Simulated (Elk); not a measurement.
Several settings converged on InSb (R3m, 2 atoms in the cell)

```xyz
2
Lattice="0.0000 3.2303 3.2303 3.2303 0.0000 3.2303 3.2303 3.2303 0.0000" Properties=species:S:1:pos:R:3 pbc="T T T"
In     0.0289     0.0289     0.0289
Sb     1.6151     1.6151     1.6151
```

Base method: LDA (PW92), all-electron FP-LAPW, Elk's shipped species files, APW+lo basis with extra local orbitals in Elk.

Base settings: rgkmax = 7.5; swidth = 0.000367493 Ha; ngridk = 3 3 3; tforce = true; gmaxvr = 18 1/bohr; lmaxapw = 10; lmaxo = 8; nxlo = 2; lorbcnd = true; lradstp = 2.

Core times come from one kind of shared machine, to one figure; runs under 30 s give none.

**The k-point mesh**

Only quantities that move along the ladder and can be compared are tabulated.

```tsv
ngridk	free energy less the last step's (meV/atom)
2 2 2	1017.47
3 3 3	252.38
7 7 7	3.42
8 8 8	0.00
```

Coarsest ngridk that holds the free energy within 5 meV/atom: not settled: the last two steps still differ by 3.4 meV/atom, over half the tolerance, so the ladder does not show it.

**The k-point mesh at a smearing width of 0.02 eV**

In this ladder: swidth = 0.000734986 Ha.

Only quantities that move along the ladder and can be compared are tabulated.

| ngridk | free energy less the last step's (meV/atom) | core time / last (rough) |
|---|---|---|
| 3 3 3 | 251.88 | – |
| 5 5 5 | 26.53 | 0.4 |
| 7 7 7 | 3.41 | 0.8 |
| 8 8 8 | 0.00 | 1 |

Coarsest ngridk that holds the free energy within 5 meV/atom: not settled: the last two steps still differ by 3.4 meV/atom, over half the tolerance, so the ladder does not show it.

**The k-point mesh at a smearing width of 0.3 eV**

In this ladder: swidth = 0.0110248 Ha.

Only quantities that move along the ladder and can be compared are tabulated.

```tsv
ngridk	free energy less the last step's (meV/atom)	core time / last (rough)
3 3 3	216.72	0.2
5 5 5	18.55	0.4
7 7 7	1.98	0.8
8 8 8	0.00	1
```

Coarsest ngridk that holds the free energy within 5 meV/atom of the last step, with all finer ones: 7 7 7; the step before is off by 19 meV/atom.

On the base run: the starting cell has typed, rounded lattice constants, without a prior relaxation at this level. Its lattice was rescaled by up to half a per cent. One atom was moved a little off its site on purpose. Values depend on the basis (sphere radii, cutoffs, local orbitals), which need not be converged. The run gives no clean gap (levels at the Fermi energy touch, overlap or are partly filled at this smearing), which alone does not show that the compound is a metal. Without a gap this mesh is coarse (it stands for a supercell whose shortest vector is 14 Å).
